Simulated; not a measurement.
Starting geometry of a relaxation of a model of amorphous Al$_{28}$O$_{45}$Y$_{2}$, as a machine-learned potential (CHGNet) left it. It is a model cell: composition and starting density were chosen by hand, and all elements were melted together.

```
Al28Y2O45
1.0
    9.42885     0.00000     0.00000
    0.00000     9.42885     0.00000
    0.00000     0.00000     9.42885
Al O Y
28 45 2
Direct
  0.09814   0.76114   0.09602
  0.84081   0.90408   0.17229
  0.64029   0.10757   0.32981
  0.86657   0.49122   0.17598
  0.14458   0.06196   0.03966
  0.25517   0.42680   0.50471
  0.56276   0.40902   0.30818
  0.47027   0.93426   0.04399
  0.79632   0.84284   0.46895
  0.32758   0.41443   0.78707
  0.82685   0.64219   0.68317
  0.34634   0.17236   0.30687
  0.01806   0.66164   0.37231
  0.31276   0.61936   0.32953
  0.73019   0.14424   0.99162
  0.61196   0.41572   0.83980
  0.14440   0.01798   0.71506
  0.09306   0.33056   0.24357
  0.66878   0.91789   0.83363
  0.87153   0.30664   0.44164
  0.64130   0.71138   0.16046
  0.80685   0.08824   0.65045
  0.32522   0.37483   0.08034
  0.04963   0.03579   0.41293
  0.14697   0.66574   0.77742
  0.33004   0.88842   0.27649
  0.39540   0.66734   0.93917
  0.47278   0.15517   0.63339
  0.22177   0.29308   0.38777
  0.46164   0.48434   0.95253
  0.67921   0.52940   0.19904
  0.19976   0.68726   0.95928
  0.01069   0.93062   0.08186
  0.56833   0.05857   0.95353
  0.46129   0.30021   0.19236
  0.21761   0.37588   0.92887
  0.68397   0.54670   0.74023
  0.10560   0.11505   0.86766
  0.16942   0.83217   0.70286
  0.48534   0.17358   0.44629
  0.94754   0.66438   0.17231
  0.45910   0.73773   0.11741
  0.33055   0.60645   0.74497
  0.73749   0.32083   0.93542
  0.98308   0.57957   0.77235
  0.85108   0.27723   0.62599
  0.23421   0.48880   0.20002
  0.40693   0.77310   0.40734
  0.48818   0.81872   0.86143
  0.32110   0.05239   0.66463
  0.48271   0.31585   0.73485
  0.96949   0.36467   0.08827
  0.70560   0.29811   0.35413
  0.43176   0.48992   0.42099
  0.17422   0.59417   0.46796
  0.70917   0.81451   0.29867
  0.87472   0.66782   0.50129
  0.72528   0.82166   0.02577
  0.21258   0.20480   0.14311
  0.98173   0.19220   0.33981
  0.23071   0.02026   0.36533
  0.00202   0.04238   0.59696
  0.76334   0.82345   0.68085
  0.19064   0.75292   0.25705
  0.28313   0.93885   0.07043
  0.60343   0.03287   0.68152
  0.19303   0.36741   0.66582
  0.96022   0.87719   0.35740
  0.81719   0.05433   0.84378
  0.75463   0.03221   0.46695
  0.95584   0.45607   0.34624
  0.47936   0.01406   0.23405
  0.75931   0.07994   0.16971
  0.40202   0.82972   0.63307
  0.99742   0.33563   0.84118
```

Method: PBE, scalar-relativistic without spin-orbit coupling (plane waves to 420 eV, PAW). Sampling: the zone centre alone; Fermi-Dirac width 0.02 eV; no spin polarisation. The cell may change its volume and shape.

Cut-offs for bonds: Al-Al 2.66 Å, Al-O 2.30 Å, Al-Y 3.20 Å, O-O 1.58 Å, O-Y 2.82 Å, Y-Y 3.74 Å. Two cations that share two anions don't count as bonded, nor two that share one unless they lie closer than Al-Al 2.59 Å, Al-Y 3.11 Å, Y-Y 3.64 Å.

Task: What does the relaxation do?

Result: The energy falls by 12 meV/atom in 25 steps, and the largest force component goes from 0.38 to 0.014 eV/Å. Self-consistency was reached. The volume changes by +2.6 %, to 859.7 Å³ (the energy change holds a step of up to some meV/atom where a fresh plane-wave basis is taken at the new cell). Stress components of up to 0.0 GPa stay. Mean coordination at one set of cut-offs (metal atoms count anions alone where O, N, F or Cl are present): Al 4.64 to 4.57, O 3.18 to 3.13, Y 6.50 to 6.50.

Task: Which 12 atoms move most, and how (Å, apart from the cell's own change and a common shift)?

Result: 
```tsv
atom	dx	dy	dz
Al26	-0.12	0.02	0.51
O65	-0.28	-0.05	-0.44
O42	-0.07	-0.46	0.23
O72	-0.40	-0.19	-0.12
Al1	0.15	0.29	0.00
O68	-0.14	0.24	-0.15
Al8	-0.30	0.06	-0.04
O48	-0.05	0.02	0.30
Al14	0.12	0.01	-0.27
O49	0.00	-0.07	0.26
O57	0.19	0.19	0.03
O55	0.08	-0.11	-0.22
```
